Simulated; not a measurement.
ZnS under a change: x(Cd) = 0.833, 12 atoms, R3

Consider ZnS in the wurtzite structure (space group P6_3mc, No. 186; a = 3.806 Å, c = 6.245 Å).

The other end (x = 1) is CdS in the wurtzite structure (space group P6_3mc, No. 186): 25.40 Å³/atom, gap 1.63 eV.

Now apply this change: a fraction x = 0.833 of the Zn sites is given to Cd, ordered in a cell of 12 atoms (starting symmetry R3) and fully relaxed.

Calculations: plane-wave PAW DFT at the r2SCAN level (unnamed code 500 eV), no SOC. k-mesh 6×6×6 (Γ-centred); smearing 0.05 eV (Fermi–Dirac), for the changed cell.

| quantity | base | changed | shift |
|---|---|---|---|
| volume per atom | 19.59 Å³ | 24.31 Å³ | +4.72 Å³ |
| shortest interatomic distance | 2.333 Å | 2.359 Å | +0.0251 Å |
| band gap | 2.78 eV | 1.74 eV | -1.04 eV |
| gap character (in this cell's own zone, which can be folded) | direct at Γ | direct at Γ | – |
| valence-band top at Γ (three highest levels, from the VBM) | 0.00, 0.00, -0.08 eV | 0.00, 0.00, -0.06 eV | – |
| mixing energy | – | +8 meV/atom | – |
| deviation of the volume from the linear (Vegard-type) interpolation | – | -0.5 % | – |
| bowing parameter b of this ordering, from Eg = [1−x] Eg[0] + x Eg[1] − b x [1−x] | – | 0.6 eV | – |
| mean first-shell distances | – | Zn–S 2.360 Å (shortest in the end compound: 2.333 Å), Cd–S 2.542 Å (shortest in the end compound: 2.544 Å) | – |

Final structure:

```yaml
crystal:
  lattice:
    - [3.55173, 2.05059, 6.67585]
    - [-3.55173, 2.05059, 6.67585]
    - [0.00000, -4.10118, 6.67585]
  atoms:
    - { symbol: Zn, position: [0.66694, 0.66694, 0.66694] }
    - { symbol: Cd, position: [0.33054, 0.33054, 0.33054] }
    - { symbol: Cd, position: [0.00498, 0.00498, 0.00498] }
    - { symbol: Cd, position: [0.16742, 0.82535, 0.50651] }
    - { symbol: Cd, position: [0.82535, 0.50651, 0.16742] }
    - { symbol: Cd, position: [0.50651, 0.16742, 0.82535] }
    - { symbol: S, position: [0.54886, 0.54886, 0.54886] }
    - { symbol: S, position: [0.20391, 0.20391, 0.20391] }
    - { symbol: S, position: [0.87819, 0.87819, 0.87819] }
    - { symbol: S, position: [0.02158, 0.70117, 0.39495] }
    - { symbol: S, position: [0.70117, 0.39495, 0.02158] }
    - { symbol: S, position: [0.39495, 0.02158, 0.70117] }
```

Cost of the whole job for the changed cell (relaxation, final SCF and bands): about 16 core-minutes (a rough figure).

These are small ordered cells, not random alloys; other orderings at the same x differ. Stability against distortions was not tested. k-point labels follow each cell's own Brillouin zone.
